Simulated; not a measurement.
**Response to strain in BAs**

Start from BAs in the zinc blende structure (space group F-43m, No. 216; a = 4.768 Å). Axes: x, y, z lie along the cube axes.

Strains are applied to the cell and any free atomic positions relax; under biaxial strain the out-of-plane vector relaxes too.

All numbers come from PBEsol (PAW, no spin-orbit coupling).

Notes on the quantities. pressure: mean of the normal stresses, compression positive; energy relative to the base: free energy F.

| case | pressure | band gap | energy relative to the base | space group |
|---|---|---|---|---|
| base | 0.00 GPa | 1.08 eV | 0 meV/atom | F-43m (No. 216) |
| biaxial strain −1.08 %, plane normal [001], relaxed out of plane | (withheld) | 0.94 eV | +3.2 meV/atom | I-4m2 (No. 119) |
| biaxial strain −0.28 %, plane normal [111], relaxed out of plane | 0.70 GPa | 1.07 eV | +0.3 meV/atom | R3m (No. 160) |
| biaxial strain +2.29 %, plane normal [111], relaxed out of plane | -5.11 GPa | 0.97 eV | +16 meV/atom | R3m (No. 160) |
| biaxial strain +2.99 %, plane normal [111], relaxed out of plane | -6.47 GPa | 0.94 eV | (withheld) | R3m (No. 160) |
| isotropic strain +1.45 % | -5.55 GPa | 1.12 eV | (withheld) | F-43m (No. 216) |
| isotropic strain +1.80 % | -6.73 GPa | 1.13 eV | +16 meV/atom | F-43m (No. 216) |
| isotropic strain +2.40 % | -8.63 GPa | 1.15 eV | +29 meV/atom | F-43m (No. 216) |
| isotropic strain +2.60 % | -9.23 GPa | 1.16 eV | +33 meV/atom | F-43m (No. 216) |
| uniaxial strain ε_yy = +0.87 % | -1.19 GPa | 1.03 eV | +0.9 meV/atom | I-4m2 (No. 119) |

### Question
Some entries are withheld; estimate them.

### Answer

- biaxial strain −1.08 %, plane normal [001], relaxed out of plane, pressure: 2.34 GPa
- biaxial strain +2.99 %, plane normal [111], relaxed out of plane, energy relative to the base: +26 meV/atom
- isotropic strain +1.45 %, energy relative to the base: +11 meV/atom

No phonon test of stability was made.
